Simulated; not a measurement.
AlN: response to strain

Take AlN in the zinc blende structure (space group F-43m, No. 216; a = 4.342 Å) as the base. Axes: x, y, z lie along the cube axes.

Strains are applied to the cell and any free atomic positions relax; under biaxial strain the out-of-plane vector relaxes too.

Level of theory: LDA, PAW, 420 eV (no spin-orbit coupling).

Candidates:
(a) biaxial strain +0.50 %, plane normal [001], relaxed out of plane
(b) biaxial strain −1.50 %, plane normal [001], relaxed out of plane
(c) biaxial strain −3.00 %, plane normal [001], relaxed out of plane

Notes on the quantities. energy relative to the base: free energy F.

Task: Order them by energy relative to the base, lowest first.

Result: (a) biaxial strain +0.50 %, plane normal [001], relaxed out of plane (+0.4 meV/atom), (b) biaxial strain −1.50 %, plane normal [001], relaxed out of plane (+4.3 meV/atom), (c) biaxial strain −3.00 %, plane normal [001], relaxed out of plane (+18 meV/atom)

Stability against distortions was not tested. This is not the structure that AlN has at room temperature and ambient pressure.
